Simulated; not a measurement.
Start of a relaxation of (InP)4/(MgS)4 wurtzite (10-10) superlattice on MgS (InP and MgS held in this type, which need not be the stable form):

```
CELL_PARAMETERS angstrom
      4.05449     0.00000     0.00000
      0.00000     6.49278     0.00000
      0.00000     0.00000    29.18697
ATOMIC_POSITIONS crystal
  In 0.00000 0.00000 0.00000
  P  0.00000 0.37600 0.00000
  In 0.50000 0.50000 0.04323
  P  0.50000 0.87600 0.04323
  In 0.50000 0.00000 0.12970
  P  0.50000 0.37600 0.12970
  In 0.00000 0.50000 0.17293
  P  0.00000 0.87600 0.17293
  In 0.00000 0.00000 0.25939
  P  0.00000 0.37600 0.25939
  In 0.50000 0.50000 0.30263
  P  0.50000 0.87600 0.30263
  In 0.50000 0.00000 0.38909
  P  0.50000 0.37600 0.38909
  In 0.00000 0.50000 0.43232
  P  0.00000 0.87600 0.43232
  Mg 0.00000 0.00000 0.51566
  S  0.00000 0.37600 0.51566
  Mg 0.50000 0.50000 0.55576
  S  0.50000 0.87600 0.55576
  Mg 0.50000 0.00000 0.63596
  S  0.50000 0.37600 0.63596
  Mg 0.00000 0.50000 0.67606
  S  0.00000 0.87600 0.67606
  Mg 0.00000 0.00000 0.75626
  S  0.00000 0.37600 0.75626
  Mg 0.50000 0.50000 0.79636
  S  0.50000 0.87600 0.79636
  Mg 0.50000 0.00000 0.87657
  S  0.50000 0.37600 0.87657
  Mg 0.00000 0.50000 0.91667
  S  0.00000 0.87600 0.91667
```

Level of theory: PBE (plane waves to 420 eV, PAW). Scalar-relativistic, without spin–orbit coupling. Its k-point mesh 6×4×1, Fermi–Dirac width 0.01 eV.

Held fixed: cell quantities a, b, angles; free forces relaxed under 0.02 eV/Å.

**Question.** What does it relax into, and how much energy is released?

**Answer.** The energy falls by 0.373 eV, and the end has space group Pmc2_1, which the start had and the run cannot lower.

```
CELL_PARAMETERS angstrom
      4.05449     0.00000     0.00000
      0.00000     6.49278     0.00000
      0.00000     0.00000    29.24021
ATOMIC_POSITIONS crystal
  In 0.00000 0.00018 0.00327
  P  0.00000 0.38378 0.99728
  In 0.50000 0.48039 0.04396
  P  0.50000 0.86943 0.04583
  In 0.50000 0.98590 0.12988
  P  0.50000 0.37269 0.12808
  In 0.00000 0.48542 0.17328
  P  0.00000 0.87230 0.17516
  In 0.00000 0.98542 0.25905
  P  0.00000 0.37230 0.25716
  In 0.50000 0.48590 0.30244
  P  0.50000 0.87269 0.30424
  In 0.50000 0.98039 0.38836
  P  0.50000 0.36943 0.38650
  In 0.00000 0.50018 0.42906
  P  0.00000 0.88378 0.43505
  Mg 0.00000 0.00202 0.51688
  S  0.00000 0.38320 0.51468
  Mg 0.50000 0.50660 0.55483
  S  0.50000 0.88525 0.55732
  Mg 0.50000 0.00466 0.63700
  S  0.50000 0.38568 0.63498
  Mg 0.00000 0.50488 0.67527
  S  0.00000 0.88561 0.67702
  Mg 0.00000 0.00488 0.75705
  S  0.00000 0.38561 0.75530
  Mg 0.50000 0.50466 0.79532
  S  0.50000 0.88568 0.79734
  Mg 0.50000 0.00660 0.87749
  S  0.50000 0.38525 0.87501
  Mg 0.00000 0.50202 0.91544
  S  0.00000 0.88320 0.91764
```
